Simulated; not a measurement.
The reference is V3Si in the A15 (Cr3Si type) structure (space group Pm-3n, No. 223; a = 4.701 Å). Axes: x, y, z lie along the cube axes.

The values are results of an electronic-structure code, PBE, PAW, cutoff 420 eV, spin-orbit coupling left out, not measurements.

Strains are applied to the cell and any free atomic positions relax; under biaxial strain the out-of-plane vector relaxes too.

One change was made to it. Results:

| quantity | base | after |
|---|---|---|
| energy relative to the base (free energy F) | 0 meV/atom | +6.0 meV/atom |
| volume per atom | 12.99 Å³ | 12.78 Å³ |
| band gap | zero | zero |
| pressure (mean of the normal stresses, compression positive) | 0.0 GPa | 3.3 GPa |

Name the change that was made.
(A) biaxial strain −1.25 %, plane normal [110], relaxed out of plane
(B) strain tensor (xx, yy, zz, yz, xz, xy) = (+1.62, −0.72, +0.35, +0.04, +0.12, +0.09) %
(C) biaxial strain −1.79 %, plane normal [001], relaxed out of plane

C, biaxial strain −1.79 %, plane normal [001], relaxed out of plane. For comparison, the energy relative to the base in the other runs: strain tensor (xx, yy, zz, yz, xz, xy) = (+1.62, −0.72, +0.35, +0.04, +0.12, +0.09) % gives +2.1 meV/atom; biaxial strain −1.25 %, plane normal [110], relaxed out of plane gives +3.6 meV/atom.

Without a gap, meshes like the base's 10×10×10 leave anisotropic stresses uncertain by several tenths of a GPa, and small strain energies with them. No phonon test of stability was made. Seeded moments were not kept for the base. The final runs are not spin-polarised.
